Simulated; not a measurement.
C (within 0.1 Å of P6₃/mmc, No. 194, 12 atoms in the cell; start mp-606949), treated with PBE0 (PAW).

Settings: plane-wave cutoff 460 eV, 12×12×1 k mesh (along the axes of the cell as run), Fermi–Dirac smearing 0.01 eV, scalar-relativistic PAW data made under PBE.

The cell is a hypothetical stack of ABA graphene trilayers with wide empty gaps between them, not graphite. It is the one relaxed with PBEsol. Conventional cell: a = 2.4587 Å, b = 2.4587 Å, c = 29.8526 Å, α = 90.00°, β = 90.00°, γ = 120.00°.

```yaml
crystal:
  lattice:
    - [2.45875, 0.00000, 0.00000]
    - [-1.22937, 2.12934, 0.00000]
    - [0.00000, 0.00000, 29.85264]
  atoms:
    - { symbol: C, position: [0.66667, 0.33333, 0.99421] }
    - { symbol: C, position: [0.33333, 0.66667, 0.49421] }
    - { symbol: C, position: [0.66667, 0.33333, 0.49422] }
    - { symbol: C, position: [0.33333, 0.66667, 0.99422] }
    - { symbol: C, position: [0.66667, 0.33333, 0.73709] }
    - { symbol: C, position: [0.33333, 0.66667, 0.23709] }
    - { symbol: C, position: [0.66667, 0.33333, 0.23709] }
    - { symbol: C, position: [0.33333, 0.66667, 0.73709] }
    - { symbol: C, position: [0.00000, 0.00000, 0.61569] }
    - { symbol: C, position: [0.00000, 0.00000, 0.11569] }
    - { symbol: C, position: [0.66667, 0.33333, 0.61569] }
    - { symbol: C, position: [0.33333, 0.66667, 0.11569] }
```

Question: List the 32 lowest band energies at Γ above −25 eV (eV, relative to the highest filled level on the k mesh, which lies at K), grouping those that round alike.

Answer: At Γ: -22.59 (×2), -22.34 (×2), -22.33 (×2), -9.75 (×2), -9.15 (×2), -8.71 (×2), -4.43 (×4), -4.19 (×8), 3.84, 3.99, 4.68, 5.42, 5.62, 6.78, 7.62, 8.65.

Note: the run has a gap of 0.19 eV at K, which may be an artefact of the hybrid on this k mesh, since ABA trilayer graphene is a semimetal. The zero of energy, and with it all levels listed, can be off by a similar amount; their spacings aren't affected by that choice of zero. The run also warned that its exchange threshold was loose for the stress; cell and atoms aren't relaxed at this level (pressure -2.1 GPa).

A start named mp-… is a Materials Project structure, which need not be a measured phase.
